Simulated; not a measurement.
## Band gap of MoS2 (P6₃/mmc, No. 194; start mp-1018809) at several levels of theory

No measured value is used here. The layers are stacked with Mo directly above Mo (2Ha, as in NbS2), unlike natural 2H molybdenite, which has the same space group but Mo above S.

| level (code) | value (eV) | cell (Å³/atom) |
|---|---|---|
| LDA | 0.83 | 17.23 |
| PBE | 1.46 | 21.96 |
| PBEsol | (withheld) | 18.59 |
| PBE-D3(BJ) | 0.84 | 17.43 |
| PBE-D4 | 0.88 | 17.59 |

### Question
Fill in the missing entries.

### Answer

- PBEsol, value (eV): 1.19

Computed values are for a static lattice. Levels without +SOC have no spin–orbit coupling; where heavier elements are present it shifts gaps, mostly down, and can invert bands.  LDA, PBE, PBEsol, PBE-D3(BJ), PBE-D4: the gap is read on the k mesh or supercell of the run alone and can be too large. LDA, PBE, PBEsol, PBE-D3(BJ), PBE-D4: the relaxation could not lower the start's symmetry, so the cell can be a saddle point above a distorted one. Each level is taken at its own relaxed cell. The program's density-functional and Hartree–Fock values are scalar-relativistic unless marked +SOC, with PAW data made under PBE.

A start named mp-… is a Materials Project structure, which can be a computed phase never made.
